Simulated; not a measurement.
**By hand: formation energy of Al3SiCN3 (P3m1) from the elements**

We look at the formation energy of Al3SiCN3 (P3m1) from the elements. Reaction: C (graphite) + Si (diamond) + 3 Al (fcc) + 3/2 N2 (gas) → Al3SiCN3 (P3m1). Negative: the products are lower in energy. The value is per atom of the solid.

Al3SiCN3 (P3m1), 8 atoms in the cell; this is a structure built by hand that this text hasn't matched to a measured one. Conventional cell: a = b = 3.1219 Å, c = 9.9757 Å, α = β = 90.00°, γ = 120.00°.

Method: PAW, neutral cells at 0 K with nuclei at rest, on structures from PBE+D3(BJ). The program runs with its default PAW set. Other levels take these structures. The lattices are those relaxed with PBE+D3(BJ), so at other levels the solids can be strained. A dispersion term (D3(BJ), or D4 for r2SCAN) was computed beside these levels and is taken off wherever the name lacks it.

Total energies of the cells in eV, at zero smearing width. They compare only within one column; the weights balance every element.

| cell | atoms | weight | r2SCAN |
|---|---|---|---|
| Al3SiCN3 (P3m1) | 8 | +4 | -3674.64114 |
| C (graphite) | 4 | −1 | -1006.66207 |
| Si (diamond) | 2 | −2 | -1278.13086 |
| Al (fcc) | 1 | −12 | -540.41139 |
| N2 (gas) | 2 | −6 | -769.61785 |

r2SCAN: 4 × (-3674.64114) − (-1006.66207) − 2 × (-1278.13086) − 12 × (-540.41139) − 6 × (-769.61785) = -32.997 eV; dividing by 32 atoms gives -1.03 eV/atom.

What follows from the r2SCAN value: A formula unit of Al3SiCN3 has 8 atoms, so it forms with -1.0312 × 8 = -8.250 eV, or -796.0 kJ/mol at 96.485 kJ/mol per eV.
